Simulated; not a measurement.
Seebeck coefficient (μV/K, mean over directions) of n-type SrZn₂As₂ (P-3m1) against carrier density, PBEsol, rigid bands. Computed gap 0.33 eV; densities at which minority carriers matter at this gap, or further valleys turn the trend, are left out. Conductivity mass 0.145 mₑ (harmonic mean over directions), N_c = 9.6e18 cm⁻³ at 300 K.

| electron density | 300 K |
|---|---|
| 1e18 cm⁻³ | -382 |
| 3e18 cm⁻³ | ___ |
| 1e19 cm⁻³ | ___ |
| 3e19 cm⁻³ | -108 |
| 1e20 cm⁻³ | -68 |

Task: What belongs in the gaps?

Result: 
- 3e18 cm⁻³, 300 K: -288
- 1e19 cm⁻³, 300 K: -189

Rigid bands with a gap fixed in temperature, one relaxation time for all states, no polarons or phonon drag, and whether or not such doping can be reached. Spin-orbit coupling is left out.

Computed structure with no diffraction record at hand here (it may be known, metastable or hypothetical): SrZn2As2 (P-3m1).
